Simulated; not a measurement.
We consider cubic perovskite LaAlO3 (cubic high-temperature phase), described by r²SCAN (plane waves, PAW).

Input:

Input:
```yaml
crystal:
  lattice:
    - [3.8365952244, 0.0, 0.0]
    - [0.0, 3.8365952244, 0.0]
    - [0.0, 0.0, 3.8365952244]
  atoms:
    - { symbol: La, position: [0.0, 0.0, 0.0] }
    - { symbol: Al, position: [0.5, 0.5, 0.5] }
    - { symbol: O, position: [0.5, 0.0, 0.5] }
    - { symbol: O, position: [0.0, 0.5, 0.5] }
    - { symbol: O, position: [0.5, 0.5, 0.0] }
basis:
  ecutwfc: 560
  ecutrho_ratio: 4
  xc_grid: 3
kpoints:
  mp_grid: { grid: [10, 10, 10] }
hamiltonian:
  xc: r2scan
  dispersion: none
  pseudopotentials: { kind: paw }
scf:
  occupations: { method: fermi_dirac, width: 0.01 }
  convergence: { dr2_threshold: 0.0000000005 }
output:
  forces: true
  stress: true
  eigenvalues: true
```

Output (set-up and result lines):

```
Crystal: 5 atoms, lattice volume = 56.473 Å³
Basis set: ecut = 560 eV, 1743 PW (Γ), exchange–correlation on 90×90×90 points (27 copies of the dense FFT grid, shifted against one another)
Bands: 21, of which v1, the nominal top of the filled ones, is band 16 counted from 1 (15 counted from 0)
Symmetry: 48 space group operations
Space group: Pm-3m (ITA 221), of the structure as read, at distance tolerance 3.8e-5 Å
k-points: 56 of 1000
Functional: x = r2scan, c = r2scan; τ floored in thin density (d = 2e-4 eV/Å³)
SCF iter   1: F=—  HF=-8520.847168 eV  |F-HF|=—  |Δ(HF+E_count)|=         —  Δρ=1.31e-2  dr2=1.30e-1  dr2_τ=2.44e-1
SCF iter   2: F=—  HF=-8521.066985 eV  |F-HF|=—  |Δ(HF+E_count)|=   2.20e-1  Δρ=6.47e-3  dr2=2.04e-2  dr2_τ=2.25e-3
  ...
SCF iter   8: F=—  HF=-8521.062571 eV  |F-HF|=—  |Δ(HF+E_count)|=   2.38e-8  Δρ=1.67e-6  dr2=1.71e-9  dr2_τ=4.14e-11
SCF iter   9: F=-8521.062571 eV  HF=-8521.062571 eV  |F-HF|=1.27e-11  |Δ(HF+E_count)|=  3.84e-10  Δρ=1.43e-7  dr2=1.72e-11  dr2_τ=3.42e-13
SCF 1 converged in 9 iterations: F = -8521.062571 eV  dr2 = 1.72e-11
SCF converged after 9 iterations
Free energy (F): -8521.062571 eV
Internal energy: -8521.062571 eV  (E = F + TS)
E sigma→0 (E₀):  -8521.062571 eV
Fermi energy:    12.638331 eV
--- Forces (eV/Å), atoms counted from 1 ---
  atom   1  La    -0.00000000     0.00000000     0.00000000
  atom   2  Al     0.00000000    -0.00000000    -0.00000000
  atom   3  O      0.00000000    -0.00000000     0.00000000
  atom   4  O      0.00000000    -0.00000000    -0.00000000
  atom   5  O      0.00000000    -0.00000000    -0.00000000
--- Stress (GPa, compression-positive) ---
       -7.646352       0.000000       0.000000
       -0.000000      -7.646352       0.000000
        0.000000       0.000000      -7.646352
  P = ⅓ Tr σ = -7.6464 GPa (-76.464 kbar)
```

The cell is one volume of an energy–volume scan, off the minimum.

The PAW data were made under PBE.

Note: this is a single point with the atoms on their cubic sites, where the forces vanish by symmetry, so the structure can be a saddle point above a distorted one.
